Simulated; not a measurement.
A stack in vacuum: 3 layers of GaN-ML, started at antiparallel, no shift (facing Ga atop N and N atop Ga, held by symmetry; in-plane lattice constant held at 3.21 Å, only the atoms relaxed; GaN-ML a predicted or substrate-bound sheet, here free).

Methods: PBE+D3(BJ) (plane waves to 420 eV, PAW); PBE+D3(BJ) with spin-orbit coupling (plane waves to 420 eV, PAW). Geometries and values that name no level are of the first. Values not marked SOC have no spin–orbit coupling; PBE gaps are too small against experiment. Its k-point mesh 12×12×1, Fermi–Dirac width 0.01 eV. A dipole correction is on.

Task: Predict its spacing and gap.

Result: 
| Item | Value |
|---|---|
| gap between facing atomic planes | 2.50, 2.50 Å |
| step of the vacuum level across the stack (top less bottom) | 0.00 eV |
| PBE gap over the mesh and listed points off it | 2.26 eV, indirect (lowest direct gap 2.54 eV) |
| valence and conduction edges under the vacuum level of the lower face | 5.34 and 3.08 eV |
| PBE+SOC gap at the same geometry | 2.26 eV |
